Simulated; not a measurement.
A computed series for KNbO3: response to strain

Take KNbO3 in the cubic perovskite structure (space group Pm-3m, No. 221; a = 4.026 Å) as the base. Axes: x, y, z lie along the cube axes.

Strains are applied to the cell and any free atomic positions relax.

Level of theory: DFT with PBE, PAW potentials and a 420 eV plane-wave cutoff, scalar-relativistic without spin-orbit coupling.

Notes on the quantities. energy relative to the base: free energy F.

```json
[
 {"case": "base", "energy relative to the base": "0 meV/atom", "band gap": "1.53 eV", "shortest interatomic distance": "2.013 Å", "pressure": "0.00 GPa"},
 {"case": "isotropic strain +1.32 %", "energy relative to the base": "+11 meV/atom", "band gap": "1.45 eV", "shortest interatomic distance": "2.040 Å", "pressure": "…"},
 {"case": "uniaxial strain ε_xx = −3.62 %", "energy relative to the base": "+23 meV/atom", "band gap": "1.55 eV", "shortest interatomic distance": "1.940 Å", "pressure": "7.53 GPa"},
 {"case": "uniaxial strain ε_zz = −0.45 %", "energy relative to the base": "…", "band gap": "1.53 eV", "shortest interatomic distance": "…", "pressure": "0.81 GPa"}
]
```

Q: Complete the table.

A: 
- isotropic strain +1.32 %, pressure: -6.32 GPa
- uniaxial strain ε_zz = −0.45 %, energy relative to the base: +0.3 meV/atom
- uniaxial strain ε_zz = −0.45 %, shortest interatomic distance: 2.004 Å

Whether these cells are dynamically stable was not tested. Many cubic perovskites are stable only at high temperature; tilts and polar distortions were not tested. This is not the structure that KNbO3 has at room temperature and ambient pressure.
